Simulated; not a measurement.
# What Ca → Be does to CaF2

Start from CaF₂ in the fluorite structure (space group Fm-3m, No. 225; a = 5.511 Å).

One thing is altered: every Ca is replaced by Be, then cell and atoms are relaxed.

Calculations: PBE (PAW, no SOC), earlier PAW set. k-mesh 12×12×12 (Γ-centred); smearing 0.05 eV (Fermi–Dirac), for the changed cell.

| quantity | base | changed | shift |
|---|---|---|---|
| volume per atom | 13.95 Å³ | 7.96 Å³ | -5.99 Å³ |
| density | 3.10 g/cm³ | 3.27 g/cm³ | +0.17 g/cm³ |
| lattice parameter a | 5.511 Å | 4.571 Å | -0.940 Å |
| space group | Fm-3m (No. 225) | Fm-3m (No. 225) | – |
| shortest interatomic distance | 2.386 Å | 1.979 Å | -0.407 Å |
| band gap | 7.14 eV | 6.14 eV | -1.00 eV |
| gap character | indirect, X → Γ | indirect, X → Γ | – |
| width of the top valence band | 0.82 eV | 2.49 eV | +1.67 eV |
| electron mass | 0.55 mₑ (at Γ) | 0.56 mₑ (at Γ) | – |

Effective masses come from finite differences of ±0.01 Å⁻¹. Whether these cells are dynamically stable was not tested. As relaxed here, BeF2 is a hypothetical phase, not in the database extracts checked.
